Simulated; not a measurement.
Results of r²SCAN+rVV10 (plane waves, PAW) for YN (model structure, started from the HgO type, Fm-3m, No. 225, 6 atoms in the cell).

Settings: plane-wave cutoff 560 eV, 12×12×4 k mesh (along the axes of the cell as run), Fermi–Dirac smearing 0.01 eV, scalar-relativistic PAW data made under PBE.

Cell (relaxed at this level):

```xyz
6
Lattice="3.4537 0.0000 0.0000 -1.7269 2.9910 0.0000 0.0000 0.0000 8.4597" Properties=species:S:1:pos:R:3 pbc="T T T"
Y      0.5756     0.9970     4.2299
Y      2.3025     0.0000     7.0498
Y     -1.1512     1.9940     1.4100
N      0.5756     0.9970     0.0000
N      2.3025     0.0000     2.8199
N     -1.1512     1.9940     5.6398
```

Question: Estimate the band gap and direct gap at Γ that the calculation returns.

Answer: 
band gap: 0.54 eV (on the SCF k mesh)
direct gap at Γ: 3.55 eV

Spin–orbit coupling is not included.

A model structure was made by putting elements into a prototype or built by hand; here it ended with the formula and space group of a phase in our tables.
